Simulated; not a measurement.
Worked sum: formation energy of the neutral 6 B_Si in Si (diamond, Fd-3m)

Subject: the formation energy of the neutral 6 B_Si in Si (diamond, Fd-3m). Reaction: 6 B (R-3m) + 58 Si (diamond) → cell A.

A: a supercell of 64 sites of Si (diamond, Fd-3m) with B on a Si site (4 Si at 2.14–2.18 Å); B on a Si site (4 Si at 2.11–2.16 Å); B on a Si site (4 Si at 2.10–2.14 Å); B on a Si site (1 B at 1.85 Å and 3 Si at 2.15–2.17 Å) and more; the closest two of these centres are 1.9 Å apart, the farthest 7.6 Å; spin state with PBE: run without spin.

Method: PAW, neutral cells at 0 K with nuclei at rest, on structures from PBE. The program runs with its default PAW set. Other levels take these structures. The lattices are those relaxed with PBE, so at other levels the solids can be strained, which adds to the spread. Larger cells are relaxed from a start prepared with the learned potential CHGNet till forces fall under 0.03 eV/Å, which some starts already meet. A D4 dispersion term was computed beside r2SCAN and is taken off here; PBEsol was run without one. The PAW files were made for PBE and serve at the other functionals too. Space groups of crystals are read within 0.01 Å. The cell is small for its defects, so this is an ordered compound on the host's lattice rather than an isolated defect.

Total energies of the cells in eV, at zero smearing width. They compare only within one column; the weights balance every element.

| cell | atoms | weight | r2SCAN | PBEsol |
|---|---|---|---|---|
| A: Si:6 B_Si | 64 | +1 | -37995.90277 | -36953.73414 |
| B (R-3m) | 12 | −1/2 | -1878.64446 | -1832.00846 |
| Si (diamond) | 64 | −29/32 | -40900.05066 | -39775.19913 |

r2SCAN: (-37995.90277) − 1/2 × (-1878.64446) − 29/32 × (-40900.05066) = 9.090 eV.

PBEsol: (-36953.73414) − 1/2 × (-1832.00846) − 29/32 × (-39775.19913) = 8.544 eV.
